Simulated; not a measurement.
The reference is Si in the diamond structure (space group Fd-3m, No. 227; a = 5.470 Å). Axes: x, y, z lie along the cube axes.

Level of theory: Kohn–Sham DFT with the PBE functional, run with PAW and 420 eV plane waves, scalar-relativistic without spin-orbit coupling, earlier PAW set.

One thing is altered: uniaxial strain ε_zz = +3.83 %, all other strain components held at zero, atoms relaxed at fixed cell.

Task: Predict the stress tensor and what it implies for the stiffness.

Result: Stress of the strained cell less that of the base (GPa, compression positive):
```
  -1.85    0.00    0.00
   0.00   -1.85    0.00
   0.00    0.00   -5.64
```

Then −Δσ_ii/ε with ε = 0.0383 gives secant stiffness values (nonlinear terms included at this strain): C33 ≈ 147 GPa, C13 ≈ 48 GPa and C23 ≈ 48 GPa.

As a check, the harmonic strain energy −½ V₀ Δσ:ε is 14 meV/atom; the computed energy rise is 14 meV/atom.

Whether these cells are dynamically stable was not tested.
